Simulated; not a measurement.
A structure of PbI2 on PbI2 (PbI2 octahedral (1T); facing atoms over hollows or bridges) off equilibrium:

```
CELL_PARAMETERS angstrom
      4.55003     0.00000     0.00000
     -2.27502     3.94044     0.00000
      0.00000     0.00000    28.78000
ATOMIC_POSITIONS crystal
  I  0.66667 0.33333 0.31272
  Pb 0.00000 0.00000 0.37769
  I  0.33333 0.66667 0.44267
  I  0.50000 0.16667 0.55733
  Pb 0.16667 0.50000 0.62231
  I  0.83333 0.83333 0.68728
```

Level of theory: PBE+D3(BJ) (plane waves to 420 eV, PAW). Scalar-relativistic, without spin–orbit coupling. Its k-point mesh 9×9×1, Fermi–Dirac width 0.01 eV. A dipole correction is on.

What forces act on the atoms (eV/Å, in the order given)?


```
atom      Fx      Fy      Fz
----  ------  ------  ------
I1    -0.001  -0.010  -0.121
Pb2    0.004   0.014   0.012
I3     0.002  -0.081   0.056
I4    -0.006   0.076  -0.055
Pb5    0.004  -0.004  -0.013
I6    -0.002   0.005   0.122
```
